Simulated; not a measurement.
**As: pressure series**

Base system: As in the A7 type structure (space group R-3m, No. 166; layered).

Space group R-3m, hexagonal axes (No. 166); a = 3.7458 Å, b = 3.7458 Å, c = 9.7537 Å, α = 90.00°, β = 90.00°, γ = 120.00°

```csv
atom,site,symmetry,x,y,z
As,6c,3m,0.0000,0.0000,0.2328
```
(The calculation used a cell of 2 atoms; values per cell refer to that cell.)

Cell and atoms are relaxed at each pressure.

Calculations: PBEsol-D3(BJ) (PAW, no spin-orbit coupling), earlier PAW set.

```json
[
 {"pressure (GPa)": "-2", "volume per atom (Å³/atom)": "20.448"},
 {"pressure (GPa)": "-1", "volume per atom (Å³/atom)": "20.075"},
 {"pressure (GPa)": "0", "volume per atom (Å³/atom)": "19.753"},
 {"pressure (GPa)": "0.3", "volume per atom (Å³/atom)": "19.661"},
 {"pressure (GPa)": "0.7", "volume per atom (Å³/atom)": "?"},
 {"pressure (GPa)": "3", "volume per atom (Å³/atom)": "18.945"},
 {"pressure (GPa)": "5", "volume per atom (Å³/atom)": "18.503"},
 {"pressure (GPa)": "7.5", "volume per atom (Å³/atom)": "18.021"},
 {"pressure (GPa)": "10", "volume per atom (Å³/atom)": "17.591"}
]
```

Fit the third-order Birch–Murnaghan form P(V) = (3B₀/2)[(V₀/V)^(7/3) − (V₀/V)^(5/3)]·[1 + (3/4)(B₀′ − 4)((V₀/V)^(2/3) − 1)] (squares taken in P) to the rows shown and predict the withheld row.

Least squares on the printed values gives V₀ = 19.757 Å³/atom, B₀ = 64.4 GPa, B₀′ = 5.0; this predicts 19.549 Å³/atom, and the run gives 19.545 Å³/atom, 0.004 lower.

Load acts through the strain it causes; cell and atoms are relaxed under it. No phonon test of stability was made. Competing high-pressure phases were not computed.
